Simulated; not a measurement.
Band offsets of MgSe less Ge at a (110) junction, both in the zinc blende type (MgSe held in this type, which need not be the stable form) on the lattice of GaAs, plain interfaces, from a 7/7 superlattice relaxed at PBE. Every level ran on that geometry; hybrids on coarser meshes.

Methods: PBE (plane waves to 420 eV, PAW); HSE06 (plane waves to 420 eV, PAW); HSE06 with spin-orbit coupling (plane waves to 420 eV, PAW). Geometries and values that name no level are of the first. Values not marked SOC have no spin–orbit coupling; PBE gaps are too small against experiment. Its k-point mesh 8×6×1, Fermi–Dirac width 0.01 eV. HSE06 ran on meshes of its own (5×4×5, 4×3×1, 4×3×4); its edges and gaps are taken over the mesh and over extra points off it, mostly where PBE has its edges.

```csv
level,valence offset (eV),conduction offset (eV),alignment
HSE06,-2.31,+0.77,–
HSE06+SOC,-2.32,+0.76,type I
```
